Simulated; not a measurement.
We look at the energy of one spin order of AlFe (CsCl type, Pm-3m) over another. The value is E(A) − E(B), in meV per atom.

A: AlFe (CsCl type, Pm-3m), 2 atoms in the cell; spin state with PBE: net moment 0.7 μB a cell, k-point mesh 16×16×16 on the run's own vectors.
```yaml
crystal:
  lattice:
    - [2.87559, 0.00000, 0.00000]
    - [0.00000, 2.87559, 0.00000]
    - [0.00000, 0.00000, 2.87559]
  atoms:
    - { symbol: Al, position: [0.00000, 0.00000, 0.00000] }
    - { symbol: Fe, position: [0.50000, 0.50000, 0.50000] }
```

B: AlFe (CsCl type, Pm-3m), 2 atoms in the cell; spin state with PBE: run without spin, k-point mesh 16×16×16 on the run's own vectors.
```cif
data_AlFe
_chemical_formula_sum 'Al1 Fe1'
_space_group_name_H-M_alt 'Pm-3m'
_space_group_IT_number 221
_space_group_name_Hall '-P 4 2 3'
_cell_length_a 2.87060
_cell_length_b 2.87060
_cell_length_c 2.87060
_cell_angle_alpha 90.000
_cell_angle_beta 90.000
_cell_angle_gamma 90.000
loop_
_atom_site_label
_atom_site_type_symbol
_atom_site_symmetry_multiplicity
_atom_site_Wyckoff_symbol
_atom_site_fract_x
_atom_site_fract_y
_atom_site_fract_z
_atom_site_occupancy
Al1 Al 1 a 0.00000 0.00000 0.00000 1
Fe1 Fe 1 b 0.50000 0.50000 0.50000 1
```

Computed with an electronic-structure code (plane waves, PAW), its PAW set soft_1, cutoff 500 eV. The structures are at rest with PBE; other levels are single points on them. Neutral cells; Fermi-Dirac smearing of at most 0.10 eV in the solids, energies taken to zero width. The lattices are those relaxed with PBE, so at other levels the solids can be strained. A dispersion term (D3(BJ), or D4 for r2SCAN) was computed beside these levels and is taken off wherever the name lacks it. Static lattices, no vibrational contributions. Spin states are those reached from the starting moments, not proven ground states.

What value does r2SCAN give?

-41 meV/atom for A less B, so parallel moments (A) lies lower.

The program is a first-principles code.
